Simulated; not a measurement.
Consider a 9-atom supercell of PtSe₂ in the CdI2 type structure (space group P-3m1, No. 164; a = 3.739 Å, c = 4.629 Å; layered) at its relaxed geometry.

Method: PBEsol-D3(BJ) (PAW, spin-orbit coupling left out), earlier PAW set.

One neutral defect a cell, atoms relaxed at fixed cell.

One change was made to it. Results:

| quantity | base | after |
|---|---|---|
| pressure | 0.0 GPa | -1.8 GPa |
| largest displacement of a host atom from its site in the perfect cell | – | 0.28 Å |

Problem. Which change produced these results?
A. Se interstitial (started 2.31 Å from the nearest host atom), symmetric start
B. Pt vacancy
C. Sn on a Pt site, symmetric start

Solution. B, Pt vacancy. For comparison, the pressure in the other runs: Se interstitial (started 2.31 Å from the nearest host atom), symmetric start gives 22.8 GPa; Sn on a Pt site, symmetric start gives 7.3 GPa.

The cell is small, so the values are those of an ordered compound at a high defect concentration; dilute-limit values will differ. Defects with a symmetric start kept the site's symmetry and may sit on a saddle; the others started slightly shaken. The final runs are not spin-polarised.
